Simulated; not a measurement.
The parent structure is Ce in the fcc (Cu type) structure (space group Fm-3m, No. 225; relaxed with 0.1 eV smearing).

```yaml
crystal:
  lattice:
    - [0.00000, 2.29488, 2.29488]
    - [2.29488, 0.00000, 2.29488]
    - [2.29488, 2.29488, 0.00000]
  atoms:
    - { symbol: Ce, position: [0.00000, 0.00000, 0.00000] }
```

Cartesian axes are those of the cell as printed.

All numbers come from PBEsol (PAW; 420 eV plane waves; scalar-relativistic without spin-orbit coupling), earlier PAW set.

It is then changed as follows: tensor shear ε_yz = +3.89 % (engineering shear γ = 0.0778), atoms relaxed at fixed cell.

Q: Predict the stress tensor and what it implies for the stiffness.

A: Stress of the strained cell less that of the base (GPa, compression positive):
```
    0.1     0.0     0.0
    0.0     0.5    -4.6
    0.0    -4.6     0.5
```

Then −Δσ/γ with γ = 2ε = 0.0778 gives secant stiffness values (nonlinear terms included at this strain): C44 ≈ 59 GPa.

As a check, the harmonic strain energy −½ V₀ Δσ:ε is 27 meV/atom; the computed energy rise is 27 meV/atom.

Open 4f shells without U are poorly described, and the f state was not checked. Stability against distortions was not tested. The final runs are not spin-polarised.
